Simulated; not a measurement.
Structure of amorphous Si24O53P2 (periodic cell):

```
O53P2Si24
1.0
   10.94547    -0.79320     0.41613
   -0.79320    10.50724    -0.01911
    0.41613    -0.01911    10.40700
Si O P
24 53 2
Direct
  0.22912   0.07753   0.55276
  0.51109   0.95235   0.15958
  0.03163   0.74258   0.26763
  0.97217   0.16315   0.96028
  0.80123   0.85142   0.69610
  0.75498   0.65105   0.22089
  0.71746   0.71403   0.94210
  0.45115   0.76801   0.93314
  0.51353   0.08347   0.56270
  0.13586   0.40961   0.89574
  0.42405   0.43793   0.36498
  0.03899   0.23642   0.68836
  0.32946   0.12846   0.08922
  0.16334   0.67822   0.01967
  0.09039   0.93266   0.05742
  0.67074   0.45336   0.83252
  0.87998   0.07780   0.51967
  0.53722   0.35740   0.61973
  0.64096   0.35657   0.20484
  0.40373   0.34404   0.87855
  0.53801   0.81647   0.64466
  0.67443   0.10662   0.32451
  0.03196   0.86541   0.52425
  0.50708   0.72428   0.35757
  0.44746   0.77482   0.77551
  0.04362   0.88567   0.20371
  0.49473   0.42388   0.49429
  0.64706   0.45618   0.67993
  0.94145   0.21788   0.57589
  0.67335   0.76926   0.64891
  0.48886   0.89981   0.01397
  0.06837   0.76159   0.41613
  0.65089   0.70170   0.32170
  0.56643   0.69089   0.95614
  0.92705   0.79810   0.63408
  0.99544   0.02819   0.01926
  0.98071   0.98777   0.46158
  0.12313   0.66262   0.17623
  0.75495   0.58262   0.87575
  0.48371   0.76166   0.50972
  0.97300   0.14323   0.80613
  0.65192   0.01932   0.19341
  0.26320   0.22795   0.18419
  0.53445   0.42923   0.91309
  0.22877   0.01217   0.04539
  0.75372   0.33776   0.85869
  0.80875   0.99852   0.64581
  0.36759   0.08322   0.59330
  0.54456   0.05982   0.41019
  0.42686   0.06895   0.17248
  0.64635   0.10602   0.89679
  0.41751   0.58795   0.33703
  0.10377   0.54882   0.94582
  0.88860   0.67332   0.27900
  0.63864   0.28051   0.06786
  0.31407   0.70069   0.99112
  0.16130   0.93080   0.58187
  0.69403   0.26185   0.30115
  0.06930   0.25068   0.32899
  0.76623   0.73053   0.08547
  0.10134   0.80209   0.97112
  0.55498   0.97181   0.64565
  0.16550   0.18363   0.63573
  0.08372   0.37849   0.75151
  0.41786   0.32330   0.72338
  0.23647   0.11918   0.39832
  0.38421   0.21122   0.96131
  0.78702   0.83516   0.85363
  0.83710   0.19864   0.01768
  0.46891   0.83114   0.26095
  0.28237   0.36137   0.38226
  0.28490   0.41882   0.90306
  0.59097   0.22342   0.59151
  0.07235   0.28883   0.98977
  0.72288   0.49713   0.19389
  0.49821   0.37382   0.24589
  0.78976   0.08377   0.40461
  0.71437   0.21896   0.95498
  0.20089   0.23942   0.32438
```

Methods: PBE, scalar-relativistic without spin-orbit coupling; r2SCAN, scalar-relativistic without spin-orbit coupling; HSE06, scalar-relativistic without spin-orbit coupling. Neutral PBE cell, which sets geometry, pressure and energy: sampling: a 2×2×2 Γ-centred mesh; Fermi-Dirac width 0.02 eV; no spin polarisation. Exact exchange is cut at the faces of this 10 Å cell, which leaves hybrid gaps a finite-size error.

Preparation: random packing, a CHGNet melt and quench, and a DFT relaxation. O atoms were pushed apart under 1.9 Å during the dynamics, to hinder bonds among them. The hot cell started wider than the set density and was brought back towards it in steps. It is the lowest in DFT energy of 2 quenches. It is a model cell: composition and starting density were chosen by hand, and all elements were melted together. No dispersion term was used. Its density started from a set value of 2.21 and ended at 2.21 g/cm³. The quench (nominally 320 K/ps over its main leg) was far faster than any real one, so the model tends to hold more defects than a real film. A cell of this size samples the disorder only roughly. The volume was held where the preparation left it and the shape relaxed.

Q: Give the pressure, the energy against reference phases and the spacing of the highest filled and lowest empty levels.

A: 
- Pressure on a 2×2×2 Γ-centred mesh = 0.39 GPa
- Largest force and stress component on that mesh (the relaxation ran on the zone centre alone) = 0.02 eV/Å and 0.5 GPa
- Energy relative to alpha cristobalite + P2O5 (Fdd2) (lowest mix at this level among the phases computed, not always the ambient ones) = 0.058 eV/atom
- Level gap on a 2×2×2 Γ-centred mesh (PBE) = 4.87 eV
- Level gap at the zone centre (PBE) = 4.87 eV
- Level gap at the zone centre (r2SCAN) = 5.54 eV
- Level gap at the zone centre (HSE06) = 6.64 eV
- Distance between the nearest levels spread over more than a fifth of the atoms or a third of the atoms of their main element (six at least) (PBE, zone centre) = 5.62 eV

Q: At PBE and the zone centre, how localised are the states just below and above the Fermi level (participation number: the atoms over which a state spreads)?

A: The highest filled state is spread over 2.3 atoms' worth, largest on O51, with weights by element (charge in smoothed Voronoi cells) O 0.94, P 0.05, Si 0.01. The lowest empty state is spread over 72.5 atoms' worth, largest on O25, with weights by element (charge in smoothed Voronoi cells) O 0.73, Si 0.26, P 0.01.

At PBE the levels at the filled edge of the gap are localised (band-tail or defect states), and the nearest spread-out levels lie 5.6 eV apart at the zone centre.

Bonds are counted up to Si-Si 2.60 Å, Si-O 1.88 Å, Si-P 2.55 Å, O-O 1.58 Å, O-P 2.08 Å, P-P 2.50 Å. Two cations that share two anions don't count as bonded, nor two that share one unless they lie closer than Si-Si 2.38 Å, Si-P 2.33 Å, P-P 2.29 Å.

Added carriers, by PBE, scalar-relativistic without spin-orbit coupling run with an electronic-structure code on the zone centre alone. Charged cells keep the cell fixed and stand in a uniform background, with no image correction, at a width of 0.01 eV; where the count is odd the moment is locked at 1 μB, unless the neutral cell bore moments. Each starts from the undistorted neutral geometry alone. PBE's self-interaction favours spread-out carriers, so it can miss traps that a hybrid finds.

Q: What happens at PBE when the cell takes an extra electron and the atoms relax?

A: Relaxation lowers the charged cell by 0.01 eV. The largest moves are O32 0.02 Å, O51 0.02 Å, O38 0.02 Å, O31 0.02 Å. The level that holds the added charge spreads over 72.9 atoms' worth, most on O25 (weight 0.02): a carrier spread over the cell. No bond crosses its cut-off with a change of over 0.15 Å. Made neutral again at that geometry, the cell lies +0.01 eV from the neutral start.

Q: What happens at PBE when the cell takes a hole and the atoms relax?

A: Relaxation lowers the charged cell by 0.19 eV. The largest moves are O29 0.09 Å, O63 0.09 Å, O41 0.09 Å, O51 0.08 Å. The level that was emptied spreads over 6.2 atoms' worth, most on O51 (weight 0.28): a partly localised carrier. No bond crosses its cut-off with a change of over 0.15 Å. Made neutral again at that geometry, the cell lies +0.29 eV from the neutral start.

A PBE run started with 1 μB on atoms that lack a bond or may hold spare charge lost its moments; other starts weren't tried.
